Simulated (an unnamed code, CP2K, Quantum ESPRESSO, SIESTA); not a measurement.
# KHF2 (I4/mcm, 8 atoms in the cell) computed with different codes at matched settings

Self-consistent single point, at a second geometry (lattice scaled by 0.98). First geometry:

```
CELL_PARAMETERS angstrom
     -2.79946     2.79946     3.35283
      2.79946    -2.79946     3.35283
      2.79946     2.79946    -3.35283
ATOMIC_POSITIONS crystal
  K  0.75000 0.75000 0.00000
  K  0.25000 0.25000 0.00000
  H  0.50000 0.00000 0.50000
  H  0.00000 0.50000 0.50000
  F  0.35594 0.85594 0.21188
  F  0.64406 0.14406 0.78812
  F  0.85594 0.64406 0.50000
  F  0.14406 0.35594 0.50000
```

Shared settings, as the unnamed code writes them: kpoints.mp_grid.grid = 7 7 7; scf.occupations.method = fermi_dirac; scf.occupations.width = 0.05 eV. Potentials and cutoffs stand in the table.

```csv
code,model,ΔF from the first geometry (meV/atom),pressure (GPa),largest force (eV/Å),gap on the mesh (eV),cutoff
unnamed code,"LDA (PW92), default PAW files made with PBE",-4.3,0.03,0.708,7.194,default
SIESTA,"LDA PW92, numerical atomic orbitals DZP, PseudoDojo LDA standard norm-conserving potentials (rewritten from UPF to PSML)",-11.8,-0.88,0.861,6.901,grid 400 Ry
Quantum ESPRESSO,"LDA (PZ), GBRV 1.5 ultrasoft (LDA) pseudopotentials",-3.3,-0.17,0.804,7.173,40 Ry
CP2K,"LDA (Pade form), GPW, DZVP-MOLOPT-SR-GTH basis, GTH-PADE potentials (GTH_POTENTIALS)",-2.3,1.15,0.757,7.318,grid 550 Ry
```

Gaps are read on the mesh.

The spread over the programs that give each value: ΔF from the first geometry within 9.5 meV/atom; pressure within 2.03 GPa; largest force within 0.153 eV/Å; gap on the mesh within 0.417 eV.

SIESTA and CP2K use small atom-centred bases, whose incompleteness enters pressures, forces and empty levels differently from a plane-wave cutoff. The unnamed code's pressure is given at a fixed set of plane waves, as the other plane-wave codes print theirs; with its correction for the finite basis it is 0.75 GPa (the shift of 0.71 GPa shows how far the cutoff is from converged). The same LDA comes in different parametrisations, which differ slightly. In the pressure, CP2K (by 1.22) lies more than 1 GPa from the median of the plane-wave programs as printed; the unnamed code's corrected 0.75 GPa lies much closer to CP2K's 1.15 GPa, so the finite plane-wave basis (Pulay stress) accounts for much of the distance between these two. In the gap, SIESTA (by 0.282) and CP2K (by 0.134) lie more than 0.12 eV from the median of the plane-wave programs.

The starting cell comes from a database of computed structures (which also holds hypothetical and non-ambient phases and stackings), without a prior relaxation at this level. For this run, on top of that: lattice scaled by 0.98.

Left out of this page: ABINIT (with a known weakness of the program).

Keys are those of the unnamed code.
